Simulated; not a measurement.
The starting structures come from a database of crystals and need not be the phases stable at ambient conditions.

Evanescent states of KPF6 (R-3, not sure to be the ambient phase, 8 atoms a cell, 12.8 Å³ an atom, 2 GPa at this level) along the normal of (101)

All values below come from PBEsol (plane waves, PAW).

The gap is the functional's own, uncorrected, and κ follows it; spin-orbit coupling is left out.

Energies count from the valence-band top; κ is the least over a 6×6 mesh across the current.

```tsv
E (eV)	κ (1/Å)	where
0.17	0.448	Γ
0.51	0.497	Γ
0.85	0.527	Γ
1.19	0.550	Γ
1.53	0.567	Γ
1.87	?	Γ
2.21	?	Γ
2.55	?	Γ
2.89	?	Γ
3.23	?	Γ
3.57	?	Γ
3.91	?	Γ
4.25	?	Γ
4.59	?	Γ
4.93	?	Γ
5.27	?	Γ
5.61	?	Γ
5.95	0.449	Γ
6.29	0.406	Γ
6.63	0.354	Γ
6.97	0.284	Γ
7.31	0.178	Γ
```

Problem. What belongs in the gaps?

Solution. 
- 1.87, κ (1/Å): 0.580
- 2.21, κ (1/Å): 0.589
- 2.55, κ (1/Å): 0.594
- 2.89, κ (1/Å): 0.596
- 3.23, κ (1/Å): 0.594
- 3.57, κ (1/Å): 0.589
- 3.91, κ (1/Å): 0.580
- 4.25, κ (1/Å): 0.569
- 4.59, κ (1/Å): 0.554
- 4.93, κ (1/Å): 0.535
- 5.27, κ (1/Å): 0.511
- 5.61, κ (1/Å): 0.483
